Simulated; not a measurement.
We look at the formation energy of the neutral V_N in Si3N4 (Fd-3m). Reaction: 8 Si3N4 (Fd-3m) → cell A + 1/2 N2 (gas).

Cell A: a supercell of 56 sites of Si3N4 (Fd-3m) with one empty N site amid 4 Si; the host is a structure built by hand that this text hasn't matched to a measured one; an odd number of electrons; spin state with PBE: net moment 1.0 μB a cell, k-point mesh 3×3×3.
```xyz
55
Lattice="7.7893 0.0000 0.0000 0.0000 7.7893 0.0000 0.0000 0.0000 7.7893" Properties=species:S:1:pos:R:3 pbc="T T T"
Si     0.9755     4.8422     0.9755
Si     0.9709     6.8105     2.9138
Si     2.9570     4.8835     2.9570
Si     2.9138     6.8105     0.9709
Si     1.9543     1.9543     1.9543
Si     3.8874     0.0112     3.8874
Si     0.9755     0.9755     4.8422
Si     0.9709     2.9138     6.8105
Si     2.9138     0.9709     6.8105
Si     2.9570     2.9570     4.8835
Si     1.9365     5.8475     5.8475
Si     3.8874     3.8874     0.0112
Si     4.8845     4.8845     4.8845
Si     4.8672     6.8181     6.8181
Si     6.8181     4.8672     6.8181
Si     6.8181     6.8181     4.8672
Si     5.8475     1.9365     5.8475
Si     0.0002     0.0002     0.0002
Si     4.8422     0.9755     0.9755
Si     4.8835     2.9570     2.9570
Si     6.8105     0.9709     2.9138
Si     6.8105     2.9138     0.9709
Si     5.8475     5.8475     1.9365
Si     0.0112     3.8874     3.8874
N      2.8643     6.7536     2.8643
N      6.7372     1.0281     1.0281
N      1.0281     6.7372     1.0281
N      4.8938     1.0593     2.8651
N      2.9645     0.8826     0.8826
N      0.8826     2.9645     0.8826
N      0.8826     0.8826     2.9645
N      2.8643     2.8643     6.7536
N      6.7655     4.9267     4.9267
N      1.0593     2.8651     4.8938
N      4.9267     4.9267     6.7655
N      2.9763     6.8653     6.8653
N      2.9909     4.8278     4.8278
N      0.9164     6.8700     4.8042
N      0.9164     4.8042     6.8700
N      6.7574     6.7574     6.7574
N      2.8651     1.0593     4.8938
N      4.9267     6.7655     4.9267
N      1.0281     1.0281     6.7372
N      6.8653     2.9763     6.8653
N      6.8700     0.9164     4.8042
N      4.8278     2.9909     4.8278
N      4.8042     0.9164     6.8700
N      6.7536     2.8643     2.8643
N      2.8651     4.8938     1.0593
N      4.8938     2.8651     1.0593
N      1.0593     4.8938     2.8651
N      6.8653     6.8653     2.9763
N      6.8700     4.8042     0.9164
N      4.8042     6.8700     0.9164
N      4.8278     4.8278     2.9909
```

Reference: Si3N4 (Fd-3m), 56 atoms in the cell, the relaxed perfect crystal repeated, atoms not moved again; this is a structure built by hand that this text hasn't matched to a measured one, k-point mesh 3×3×3 on the run's own vectors.

Reference: an isolated N2 molecule (singlet) in a box of 11 × 11 × 13 Å.

Plane-wave PAW calculations with the program, its default PAW set, cutoff 420 eV, 500 eV for r2SCAN. The structures are at rest with PBE, within the held lattices; other levels are single points on them. HSE06 runs on coarser k-point meshes, mended by the PBE difference between the two meshes. Neutral cells; Fermi-Dirac smearing of at most 0.05 eV in the solids, energies taken to zero width. The lattices are those relaxed with PBE, so at other levels the solids can be strained, which adds to the spread. Larger cells are relaxed from a start prepared with the learned potential CHGNet, on a coarser mesh till forces fall under 0.03 eV/Å, which some starts already meet. A dispersion term (D3(BJ), or D4 for r2SCAN) was computed beside these levels and is taken off wherever the name lacks it. No zero-point or thermal terms. Cells are local rest points, mostly with their start's symmetry. No search over spin orders was made beyond those shown. Values are for these cell sizes. Mesh and cell size may move defect energies by 0.1 eV or more. The value holds for the reservoirs listed; other chemical potentials shift it. Cell A has symmetry R3m within 0.02 Å and got no random move, so less symmetric positions, which may lie lower, weren't tried.

### Question
What is the computed value (r2SCAN)?

### Answer
5.61 eV, for 8 Si3N4 (Fd-3m) → cell A + 1/2 N2 (gas).

### Question
List the value at the remaining levels and say how far they part.

### Answer
| Method | value (eV) | less r2SCAN |
|---|---|---|
| HSE06 | 5.55 | -0.06 |

The levels shown span 0.06 eV, from HSE06 (5.55) to r2SCAN (5.61).
